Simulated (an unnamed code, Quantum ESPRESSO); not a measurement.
An unnamed-code input for a self-consistent single point of NaHg3 (Pm-3m, 4 atoms in the cell) (DFT, LDA (PW92), plane waves, PAW files made with PBE):

Unnamed-code input:
```yaml
crystal:
  lattice:
    - [4.54781700, 0.00000000, 0.00000000]
    - [0.00000000, 4.54781700, 0.00000000]
    - [0.00000000, 0.00000000, 4.54781700]
  atoms:
    - { symbol: Na, position: [0.00000000, 0.00000000, 0.00000000] }
    - { symbol: Hg, position: [0.00000000, 0.50000000, 0.50000000] }
    - { symbol: Hg, position: [0.50000000, 0.00000000, 0.50000000] }
    - { symbol: Hg, position: [0.50000000, 0.50000000, 0.00000000] }
kpoints:
  mp_grid: { grid: [10, 10, 10] }
hamiltonian:
  xc: lda
  pseudopotentials: { paw: { folder: ./paw }, kind: paw }
scf:
  occupations: { method: gaussian, width: 0.2 eV }
output:
  forces: true
  eigenvalues: true
  stress: true
```

Question: Write the same calculation as an input for Quantum ESPRESSO.

Answer: This is the input that was run; spellings and numerical settings could be chosen otherwise.

```fortran
&control
   calculation = 'scf'
   prefix = 'nahg3'
   outdir = './tmp'
   pseudo_dir = './'
   tprnfor = .true.
   tstress = .true.
/
&system
   ibrav = 1
   celldm(1) = 8.594128595
   nat = 4
   ntyp = 2
   ecutwfc = 40
   ecutrho = 200
   occupations = 'smearing'
   smearing = 'gauss'
   degauss = 0.0147
/
&electrons
   conv_thr = 1e-10
   mixing_beta = 0.5
/
ATOMIC_SPECIES
Na    22.9898  na_lda_v1.5.uspp.F.UPF
Hg   200.5920  hg_lda_v1.uspp.F.UPF
ATOMIC_POSITIONS alat
Na    0.000000000    0.000000000    0.000000000
Hg    0.000000000    0.500000000    0.500000000
Hg    0.500000000    0.000000000    0.500000000
Hg    0.500000000    0.500000000    0.000000000
K_POINTS automatic
10 10 10  0 0 0
```

Basis settings and potentials, where a program has them, do not carry over. This input uses DFT, LDA (PZ), plane waves, GBRV 1.5 ultrasoft (LDA) pseudopotentials. LDA parametrisations can differ slightly between programs. Both were run: pressure -2.66 GPa in the unnamed code and -2.58 in Quantum ESPRESSO. The unnamed code's pressure is the one without its finite-basis correction.

On the unnamed code: the starting cell comes from a database of computed structures (which also holds hypothetical and non-ambient phases and stackings), without a prior relaxation at this level. For this run, on top of that: lattice scaled by 0.98.

On Quantum ESPRESSO: the starting cell comes from a database of computed structures (which also holds hypothetical and non-ambient phases and stackings), without a prior relaxation at this level. For this run, on top of that: lattice scaled by 0.98.
